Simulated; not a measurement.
Gd, response to strain

Base system: Gd in the hcp (Mg type) structure (space group P6_3/mmc, No. 194; a = 3.569 Å, c = 5.701 Å; ferromagnetic; relaxed with 0.1 eV smearing). Axes: x lies along a and z along c of the hexagonal cell.

Strains are applied to the cell and any free atomic positions relax; under stress the whole cell relaxes.

The values are results of an electronic-structure code, PBEsol, PAW, cutoff 420 eV, scalar-relativistic without spin-orbit coupling, not measurements.

Notes on the quantities. energy relative to the base: free energy F; pressure: mean of the normal stresses, compression positive.

| change | volume per atom | largest site moment | energy relative to the base | pressure |
|---|---|---|---|---|
| base | 31.44 Å³ | 7.29 μB | 0 meV/atom | 0.0 GPa |
| isotropic strain +0.34 % | 31.77 Å³ | 7.29 μB | +0.3 meV/atom | -0.3 GPa |
| uniaxial strain ε_xx = −4.58 % | 30.00 Å³ | 7.25 μB | +14 meV/atom | 1.7 GPa |
| uniaxial strain ε_xx = +0.91 % | 31.73 Å³ | 7.29 μB | +0.5 meV/atom | -0.3 GPa |
| uniaxial strain ε_zz = +3.15 % | 32.43 Å³ | 7.31 μB | +6.7 meV/atom | -1.0 GPa |
| uniaxial stress, 0.5 GPa tension along x | 31.60 Å³ | 7.28 μB | +0.4 meV/atom | – |
| tensor shear ε_yz = +2.39 % | 31.43 Å³ | 7.26 μB | +4.8 meV/atom | 0.0 GPa |

The magnetic state is the one reached from the starting moments; the real material's order can differ, and small cells can't hold many antiferromagnetic ones. The state of the 4f shell was not checked for lower solutions. Stability under load was not tested beyond the relaxation.
